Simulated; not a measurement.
# Response to strain in HfN

Take HfN in the rock salt structure (space group Fm-3m, No. 225; relaxed with 0.1 eV smearing) as the base.

```
HfN
1.0
    0.00000     2.27408     2.27408
    2.27408     0.00000     2.27408
    2.27408     2.27408     0.00000
N Hf
1 1
Direct
  0.00000   0.00000   0.00000
  0.50000   0.50000   0.50000
```

Cartesian axes are those of the cell as printed.

Strains are applied to the cell and any free atomic positions relax; under biaxial strain the out-of-plane vector relaxes too; under stress the whole cell relaxes.

Calculations: PBE, scalar-relativistic without spin-orbit coupling.

Notes on the quantities. pressure: mean of the normal stresses, compression positive; energy relative to the base: free energy F.

```json
[
 {"change": "base", "volume per atom": "11.76 Å³", "pressure": "0.0 GPa", "energy relative to the base": "0 meV/atom", "space group": "Fm-3m (No. 225)"},
 {"change": "biaxial strain +1.01 %, plane normal [110], relaxed out of plane", "volume per atom": "11.91 Å³", "pressure": "-3.2 GPa", "energy relative to the base": "+3.7 meV/atom", "space group": "Immm (No. 71)"},
 {"change": "isotropic strain −3.79 %", "volume per atom": "10.47 Å³", "pressure": "39.0 GPa", "energy relative to the base": "+142 meV/atom", "space group": "Fm-3m (No. 225)"},
 {"change": "isotropic strain +1.35 %", "volume per atom": "12.24 Å³", "pressure": "(withheld)", "energy relative to the base": "(withheld)", "space group": "Fm-3m (No. 225)"},
 {"change": "isotropic strain +2.68 %", "volume per atom": "12.73 Å³", "pressure": "-17.6 GPa", "energy relative to the base": "+57 meV/atom", "space group": "Fm-3m (No. 225)"},
 {"change": "uniaxial strain ε_yy = +1.82 %", "volume per atom": "11.97 Å³", "pressure": "-4.4 GPa", "energy relative to the base": "+6.4 meV/atom", "space group": "I4/mmm (No. 139)"},
 {"change": "uniaxial strain ε_zz = +3.38 %", "volume per atom": "12.16 Å³", "pressure": "-7.5 GPa", "energy relative to the base": "+21 meV/atom", "space group": "I4/mmm (No. 139)"},
 {"change": "uniaxial stress, 2 GPa tension along x", "volume per atom": "11.79 Å³", "pressure": "–", "energy relative to the base": "+0.3 meV/atom", "space group": "I4/mmm (No. 139)"},
 {"change": "uniaxial stress, 1 GPa tension along x", "volume per atom": "11.78 Å³", "pressure": "–", "energy relative to the base": "+0.1 meV/atom", "space group": "I4/mmm (No. 139)"}
]
```

Some entries are withheld; estimate them.


- isotropic strain +1.35 %, pressure: -9.7 GPa
- isotropic strain +1.35 %, energy relative to the base: +15 meV/atom

A biaxial case was relaxed in a doubled cell and then solved in the primitive one. Stability under load was not tested beyond the relaxation. The final runs are not spin-polarised. An odd electron count without spin: HfN.
